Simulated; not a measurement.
Starting structure for C on the 1x1 (0001) surface of hcp Ti, one in a 2x2 cell, started at the site 'bridge Ti-Ti (span 2.9 Å)'.

```yaml
crystal:
  lattice:
    - [5.87727, 0.00000, 0.00000]
    - [-2.93864, 5.08987, 0.00000]
    - [0.00000, 0.00000, 26.00000]
  atoms:
    - { symbol: Ti, position: [0.33333, 0.16667, 0.36988] }
    - { symbol: Ti, position: [0.33333, 0.66667, 0.36988] }
    - { symbol: Ti, position: [0.83333, 0.16667, 0.36988] }
    - { symbol: Ti, position: [0.83333, 0.66667, 0.36988] }
    - { symbol: Ti, position: [0.16667, 0.33333, 0.45305] }
    - { symbol: Ti, position: [0.16667, 0.83333, 0.45305] }
    - { symbol: Ti, position: [0.66667, 0.33333, 0.45305] }
    - { symbol: Ti, position: [0.66667, 0.83333, 0.45305] }
    - { symbol: Ti, position: [0.33333, 0.16667, 0.54695] }
    - { symbol: Ti, position: [0.33333, 0.66667, 0.54695] }
    - { symbol: Ti, position: [0.83333, 0.16667, 0.54695] }
    - { symbol: Ti, position: [0.83333, 0.66667, 0.54695] }
    - { symbol: Ti, position: [0.16667, 0.33333, 0.63012] }
    - { symbol: Ti, position: [0.16667, 0.83333, 0.63012] }
    - { symbol: Ti, position: [0.66667, 0.33333, 0.63012] }
    - { symbol: Ti, position: [0.66667, 0.83333, 0.63012] }
    - { symbol: C, position: [0.16667, 0.08333, 0.70397] }
```

The numbers are results of PBE (plane waves to 420 eV, PAW), not measurements.

Set-up: 17 atoms, 6.8 Å thick at the start under the adsorbate (thin: gaps and levels are the slab's own); mesh 6x6x1; 0.1 eV smearing; dipole correction on; 8 atoms held, the rest relaxed; symmetry of the start imposed; no spin, no spin-orbit, no U, no dispersion correction. Held atoms (counted from 1): 1, 2, 3, 4, 5, 6, 7, 8.

Which atoms move most when this structure relaxes, how far, and what energy is gained?

the energy falls by 3.29 eV. At the end it is bonded to 3 Ti. In PBE it is, or lies within 0.03 eV of, the lowest of the starts that converged. Moves over a fifth of the largest (Å, atoms counted from 1):

```csv
atom,Δx,Δy,Δz
C17,0.73,0.42,-1.07
```

Path of the relaxation:

```
step  E − E_final (eV)  largest force component (eV/Å)
----  ----------------  ------------------------------
1                3.288                           4.098
3                1.184                           1.963
5                0.481                           0.268
7                0.300                           0.155
8                0.278                           0.201
10               0.156                           0.264
12               0.017                           0.175
14               0.000                           0.011
```
